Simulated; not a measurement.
YN: isotropic strain +1.50 %

Start from YN in the rock salt structure (space group Fm-3m, No. 225; a = 4.896 Å).

It is then changed as follows: an isotropic linear strain of +1.50 %; the atoms relax in the strained cell.

Calculations: r2SCAN (PAW; 500 eV plane waves; without spin-orbit coupling). k-mesh 12×12×12 (Γ-centred); smearing 0.05 eV (Fermi–Dirac).

The space group is still Fm-3m (No. 225) and the energy grows by 15 meV/atom. The pressure goes from zero to -6.90 GPa and the band gap goes up by 0.07 eV, from 0.58 eV to 0.65 eV. The gap character remains indirect, Γ → X and the smallest direct gap goes up by 0.103 eV, from 0.98 eV to 1.09 eV. The mean gap deformation potential ΔEg/Δln V amounts to +1.6 eV and the width of the top valence band shrinks by 0.12 eV, from 2.28 eV to 2.16 eV. The electron mass goes from 1.3 mₑ along k, 0.15 mₑ across (at X) to 1.3 mₑ along k, 0.16 mₑ across (at X) and the hole mass (degenerate bands, along [100]) is still 0.17, 1.1, 1.1 mₑ (at Γ).

Effective masses come from finite differences of ±0.01 Å⁻¹. Along k means along the line from Γ to the band edge. Whether these cells are dynamically stable was not tested.
